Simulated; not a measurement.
A structure of hcp Mg (0 0 1) on 4H silicon carbide (0 0 1) (film strained to the substrate, faces as cut) off equilibrium:

```yaml
crystal:
  lattice:
    - [3.09409, 0.00000, -0.04145]
    - [1.54704, 2.67956, -0.01503]
    - [1.24790, 0.73734, 31.22136]
  atoms:
    - { symbol: Si, position: [0.89756, 0.99407, 0.03584] }
    - { symbol: Si, position: [0.88273, 0.95075, 0.19490] }
    - { symbol: Si, position: [0.22697, 0.30608, 0.11422] }
    - { symbol: Si, position: [0.54137, 0.59598, 0.27591] }
    - { symbol: C, position: [0.89599, 0.97879, 0.09423] }
    - { symbol: C, position: [0.87710, 0.93530, 0.25543] }
    - { symbol: C, position: [0.21869, 0.29001, 0.17416] }
    - { symbol: C, position: [0.52983, 0.57953, 0.33645] }
    - { symbol: Si, position: [0.86011, 0.90688, 0.35678] }
    - { symbol: Si, position: [0.81202, 0.85952, 0.51950] }
    - { symbol: Si, position: [0.17116, 0.21708, 0.43793] }
    - { symbol: Si, position: [0.47149, 0.49777, 0.60251] }
    - { symbol: C, position: [0.84190, 0.88964, 0.41720] }
    - { symbol: C, position: [0.80774, 0.83830, 0.57913] }
    - { symbol: C, position: [0.14840, 0.19908, 0.49827] }
    - { symbol: C, position: [0.47092, 0.47927, 0.66053] }
    - { symbol: Mg, position: [0.80144, 0.80218, 0.69421] }
    - { symbol: Mg, position: [0.21026, 0.07510, 0.78825] }
    - { symbol: Mg, position: [0.94553, 0.69204, 0.87351] }
    - { symbol: Mg, position: [0.35992, 0.02863, 0.96038] }
```

These are PBE (plane waves to 420 eV, PAW) values and carry that method's errors. No spin–orbit coupling; the runs are not spin-polarised. Its k-point mesh 12×12×1, Fermi–Dirac width 0.05 eV.

Question: What forces act on the atoms (eV/Å, in the order given), and what is the pressure?

Answer: 
```tsv
atom	Fx	Fy	Fz
Si1	-0.084	0.013	-1.532
Si2	0.023	0.007	0.016
Si3	-0.006	0.006	0.153
Si4	-0.044	0.006	0.053
C5	-0.012	0.012	0.814
C6	-0.020	-0.015	-0.165
C7	0.006	-0.003	0.430
C8	-0.015	-0.008	-0.037
Si9	-0.066	-0.001	0.110
Si10	0.041	-0.027	-0.635
Si11	-0.049	-0.013	-0.094
Si12	-0.002	0.010	-1.429
C13	0.020	0.005	0.012
C14	0.017	0.011	1.118
C15	0.105	0.003	0.432
C16	0.004	-0.001	-0.246
Mg17	0.022	-0.016	0.863
Mg18	0.022	0.010	-0.091
Mg19	0.009	-0.009	0.121
Mg20	0.028	0.013	0.108
```

Pressure: 1.67 GPa.
